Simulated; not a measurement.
**PbTe: biaxial strain +2.50 %, plane normal [111], relaxed out of plane**

The reference is PbTe in the rock salt structure (space group Fm-3m, No. 225; a = 6.569 Å). Axes: x, y, z lie along the cube axes.

The change: tensile biaxial strain of 2.50 % in the plane normal to [111], as in epitaxy on a mismatched substrate; the out-of-plane cell vector and the atoms relax.

Computed with an electronic-structure code, PBE, PAW, cutoff 420 eV, no spin-orbit coupling. Settings: 9×9×9 k-points, 0.05 eV Fermi–Dirac smearing.

* **Volume per atom**: 36.29 Å³ (base 35.44 Å³)
* **Shortest interatomic distance**: 3.313 Å (base 3.285 Å)
* **Energy relative to the base (free energy F)**: +7.6 meV/atom
* **Pressure (mean of the normal stresses, compression positive)**: -0.89 GPa (base -0.01 GPa)
* **Band gap**: 0.58 eV (base 0.83 eV)
* **Gap character**: indirect, L → T
* **Smallest direct gap**: 0.82 eV (base 0.83 eV)
* **Electron mass**: 0.37 mₑ along k, 0.11 mₑ across (at L) (base 0.31 mₑ along k, 0.11 mₑ across (at L))
* **Out-of-plane strain**: -2.54 %
* **Ratio −ε⊥/ε∥**: 1.02
* **Mean in-plane stress (compression positive)**: -1.3 GPa

Cost of the whole job for the changed cell (relaxation, final SCF and bands): very roughly 40 core-seconds.

With Pb and Te present, leaving out spin-orbit coupling can change the band edges. Masses are band curvatures over ±0.01 Å⁻¹ around the edge. Along k means along the line from Γ to the band edge. Whether these cells are dynamically stable was not tested. Labels are those of the standard path for the cell's own space group.
